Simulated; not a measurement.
A periodic model of amorphous Si₁₆O₂₄C₁₆H₄₀: The frame is taken from the quench, at a set temperature of 300 K (mean kinetic temperature of the stretch 360 K), run with the CHGNet potential and a short-range wall. O atoms were pushed apart under 1.9 Å during the dynamics, to hinder bonds among them. The volume is set by the preparation, not predicted. It is a model cell: composition and starting density were chosen by hand, and all elements were melted together. Levels lie close to the Fermi energy in this frame, and no moments were tried. The stretch lasted under a few ps.

```xyz
96
Lattice="11.3829 0.0000 0.0000 0.0000 11.3829 0.0000 0.0000 0.0000 11.3829" Properties=species:S:1:pos:R:3 pbc="T T T"
Si     0.4869     4.6157     1.1952
Si     9.5537     1.7882     6.5862
Si     9.7289    10.9402     8.8940
Si     6.2601     7.1016     9.0501
Si     4.8247     1.7145     3.0782
Si     1.6614     5.3453     8.6148
Si     6.8122     9.5684     0.0263
Si     7.2776    10.1785     3.2222
Si     0.0541     3.2961     6.8578
Si     3.1491     2.9805     0.8720
Si     4.8430     4.2634    10.2062
Si     9.6759    10.8544     5.2016
Si     0.7501     7.4189     1.9712
Si     4.3304     9.5653     8.3701
Si     7.4409     5.6939     6.3516
Si     0.8262     2.8746     3.8803
O      6.1658     4.9150     5.5267
O      3.8554     1.8292     6.3693
O      6.3774     3.0474     2.5642
O      4.3814     4.0681     0.3704
O      6.3860     8.8472     3.5457
O      8.7022    10.2208     3.9589
O      0.3947     3.9388     2.7492
O      8.6380     9.6071     9.1937
O      2.2075     2.0748     3.4608
O      8.4216    10.8335     6.4343
O      7.9469     6.8199     5.2640
O      1.1849     6.6578     6.0494
O     10.5102     7.6264     2.3111
O      5.5953     8.4391     8.4239
O      0.9826     8.7654     0.8723
O      3.3932     9.7103     9.7552
O      1.2164     6.0422     1.2399
O     10.0708     4.4853     6.9606
O      4.1201     6.1601     4.3760
O      1.6644     3.7369     0.4039
O     10.9794     9.7844     5.4509
O      0.7768     3.6506     5.3600
O      6.9541     6.3614     7.7584
O      3.8078     3.8989     8.8651
C     10.3446     1.0895     5.1162
C      1.3494     6.2292     7.1032
C      3.6132     5.3300     8.5621
C      1.1401    10.8911    11.2597
C     10.6800     1.6918     3.8216
C      3.2880     2.7802     2.7384
C      2.6666     9.0395    10.6153
C      1.5853     9.5965    11.3687
C      6.9969     2.6943     5.9530
C      4.6028     6.0911     9.5361
C      8.6730     0.4084     7.5060
C      8.3043     3.1089     6.3576
C      6.1815     3.5682     5.3380
C      8.7525     4.4278     6.5627
C      8.7314     8.4693     9.8246
C      7.5012     7.8988    10.4159
H     10.8563    10.1579     8.1779
H      1.0350     3.8006     8.0659
H      7.8453     7.1569    11.1152
H      4.4269     8.0515     2.0240
H      7.0683    10.8205    10.7164
H     10.1365     0.2770    10.2164
H     10.2562     6.9012     2.9682
H      3.3813     9.9648     3.6931
H      8.5249     7.4192     5.7276
H      3.8858     1.4041     7.2214
H     10.7755     8.8587     5.1906
H      3.4574     3.7027     3.3473
H      6.1896     3.6066     1.7117
H      5.4597     9.5290     0.5226
H      2.9429     7.9631    10.9280
H      5.4046     8.7116     3.6016
H      3.1374     1.7040    11.3736
H      5.3339     1.2386     1.5964
H      3.5588     9.2540     7.1365
H      4.8981    10.9859     8.3976
H      1.5279     7.8222     3.1012
H      5.1609     3.2364     5.0415
H      6.6666     1.6402     5.9477
H      7.3438     9.9686     1.7187
H      6.2620     3.7143    10.0321
H      0.2267    11.0714     0.3930
H      3.7686     1.0995     5.7188
H      4.0217     6.7322    10.2560
H      3.3772     6.0324     4.9679
H      1.8780     0.2616    11.0126
H      3.6924     8.0969     2.0424
H      3.9100     5.5300     7.5705
H      6.4948     0.0377     3.5023
H      7.7034     0.7784     7.8726
H     10.8721     0.9364     3.0706
H      3.2662     9.2942     3.8442
H      6.5394     3.6812     3.3579
H      9.8778     2.3847     3.4419
H      9.6502     7.8016     9.8026
H      4.9390     5.7633     4.8627
```

Level of theory: PBE, scalar-relativistic without spin-orbit coupling (plane waves to 420 eV, PAW). Sampling: the zone centre alone; Fermi-Dirac width 0.02 eV; no spin polarisation. One k-point is coarse where levels lie close to the Fermi energy, as here: forces can move by some tenths of an eV/Å on a denser mesh.

Problem. What static pressure (without the ions' kinetic part) does the frame have on this sampling and cutoff?

Solution. -0.47 GPa

Problem. What forces act on the atoms?

Solution. 
| atom | Fx | Fy | Fz |
|---|---|---|---|
| Si1 | -1.28 | -2.80 | -0.52 |
| Si2 | 1.16 | 0.31 | -0.69 |
| Si3 | 0.04 | -1.03 | -0.78 |
| Si4 | -1.84 | -0.29 | 0.22 |
| Si5 | 1.53 | -0.99 | -1.01 |
| Si6 | -0.44 | 0.90 | 2.13 |
| Si7 | 0.77 | -1.72 | -0.20 |
| Si8 | -1.10 | 0.03 | 1.40 |
| Si9 | -1.25 | 0.43 | -0.74 |
| Si10 | -2.32 | 1.09 | -0.88 |
| Si11 | 0.38 | 1.67 | -1.79 |
| Si12 | -0.55 | -2.12 | 0.27 |
| Si13 | -0.25 | 2.69 | -2.55 |
| Si14 | 1.41 | -0.12 | 0.38 |
| Si15 | 0.36 | 0.48 | -0.19 |
| Si16 | -1.71 | -0.56 | -0.15 |
| O17 | 1.88 | 1.07 | 0.52 |
| O18 | -0.24 | -0.03 | -0.97 |
| O19 | -0.50 | 1.85 | -0.35 |
| O20 | -0.47 | -1.37 | 0.65 |
| O21 | -0.65 | -0.40 | 0.30 |
| O22 | 1.11 | -0.07 | 0.23 |
| O23 | 0.50 | 1.34 | -0.53 |
| O24 | 0.44 | 0.73 | -0.03 |
| O25 | 0.36 | -0.07 | -0.34 |
| O26 | 1.15 | -0.32 | -0.09 |
| O27 | -0.57 | -0.46 | 0.04 |
| O28 | -0.74 | 1.16 | -1.81 |
| O29 | 0.24 | -1.70 | 1.05 |
| O30 | -1.60 | 2.41 | -0.38 |
| O31 | -0.77 | -1.54 | 0.94 |
| O32 | 0.66 | 0.55 | -1.15 |
| O33 | 0.80 | 2.62 | 0.90 |
| O34 | 0.59 | 1.51 | -0.19 |
| O35 | 1.67 | -0.40 | 0.23 |
| O36 | 1.69 | -1.30 | 0.35 |
| O37 | -1.45 | -0.23 | -0.40 |
| O38 | -0.13 | -0.74 | 0.87 |
| O39 | 0.39 | -0.30 | 0.02 |
| O40 | 1.05 | -0.14 | 1.34 |
| C41 | -1.51 | 0.02 | 0.72 |
| C42 | 0.99 | -0.76 | 0.89 |
| C43 | 0.40 | 0.33 | 0.23 |
| C44 | 0.57 | -0.41 | 0.13 |
| C45 | 0.54 | 1.18 | 0.14 |
| C46 | -0.19 | 0.57 | 0.63 |
| C47 | -0.82 | -2.30 | 2.03 |
| C48 | 1.00 | -0.91 | -0.31 |
| C49 | 0.48 | 0.04 | -0.90 |
| C50 | 0.24 | -0.87 | 1.43 |
| C51 | 0.83 | -0.68 | 0.36 |
| C52 | 0.13 | 1.37 | 0.74 |
| C53 | -2.99 | -0.75 | 0.71 |
| C54 | 0.68 | -3.28 | 0.39 |
| C55 | 0.18 | -1.62 | 0.08 |
| C56 | -0.25 | 1.25 | -0.26 |
| H57 | -0.35 | 0.80 | 0.55 |
| H58 | -0.17 | 0.09 | -0.47 |
| H59 | -0.05 | -0.63 | 0.63 |
| H60 | 0.44 | -0.15 | -0.13 |
| H61 | 0.09 | 0.50 | -0.27 |
| H62 | -0.40 | -0.43 | -0.91 |
| H63 | 0.00 | 1.11 | -1.02 |
| H64 | 0.36 | 2.20 | -0.41 |
| H65 | 0.56 | 0.99 | 0.14 |
| H66 | 0.00 | -0.34 | 0.85 |
| H67 | 0.27 | 0.39 | 0.13 |
| H68 | 0.20 | 0.13 | -0.95 |
| H69 | 0.16 | -1.05 | 1.84 |
| H70 | -0.99 | -0.17 | 0.12 |
| H71 | -0.23 | 1.54 | -0.72 |
| H72 | 1.15 | 0.40 | -0.02 |
| H73 | 0.38 | 0.79 | 0.74 |
| H74 | -0.82 | 0.09 | 0.74 |
| H75 | -0.20 | -0.03 | 0.17 |
| H76 | -0.12 | -0.70 | -0.22 |
| H77 | 0.60 | -0.11 | 0.82 |
| H78 | 0.57 | 0.06 | 0.08 |
| H79 | 0.37 | 0.40 | -0.20 |
| H80 | 0.66 | -0.02 | -1.41 |
| H81 | -0.61 | -0.07 | 0.10 |
| H82 | -0.50 | 0.73 | 0.55 |
| H83 | 0.03 | 0.32 | 0.18 |
| H84 | 0.66 | -0.55 | -0.31 |
| H85 | -0.42 | -0.08 | 0.36 |
| H86 | -0.41 | 0.31 | -0.55 |
| H87 | -0.40 | -0.02 | -0.02 |
| H88 | 0.62 | -0.13 | -1.58 |
| H89 | -0.01 | 0.19 | -0.11 |
| H90 | 0.10 | 0.01 | 0.13 |
| H91 | 0.14 | -0.28 | -0.55 |
| H92 | -0.41 | -2.07 | 0.57 |
| H93 | -0.20 | -0.97 | -1.20 |
| H94 | 0.50 | -0.34 | 0.11 |
| H95 | -0.55 | 1.09 | -0.08 |
| H96 | -1.69 | 0.69 | -0.84 |
(forces in eV/Å)
